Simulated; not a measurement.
Structures of equal composition on the (000-1) surface of 4H silicon carbide (C plane on top): 2x2 C adatom at H3; 2x2 C adatom at T1; 2x2 C adatom at T4. The slabs share one bottom face, and each structure is named by its start. These are constructed structures in small cells; real faces may alloy, dewet or reconstruct in larger ones, and not all known structures of the face are among them. Slabs of about 11 Å with all that they carry, Fermi-Dirac smearing of 0.025 eV. Bottom of the slabs: H caps. Relaxed from the named starts with such symmetry as they have, on meshes of like density; energies extrapolated to zero smearing; no spin-orbit coupling, no U. All ran without spin, though dangling bonds on carbon can carry moments, which would lower the energy.

Host crystal: 4H silicon carbide, with a band gap (PBE, scalar-relativistic without spin-orbit coupling).

Computed with PBE (plane waves to 420 eV, PAW).

Task: Rank these by energy per 1x1 cell (lowest first), as PBE gives it.

Result: 2x2 C adatom at H3 (0.000 eV), 2x2 C adatom at T1 (0.312 eV, no gap over 0.04 eV on the mesh), 2x2 C adatom at T4 (0.324 eV (3 C–C bonds formed), a narrow gap of 0.17 eV by band count). The last two lie so close that spin polarisation could change their order.
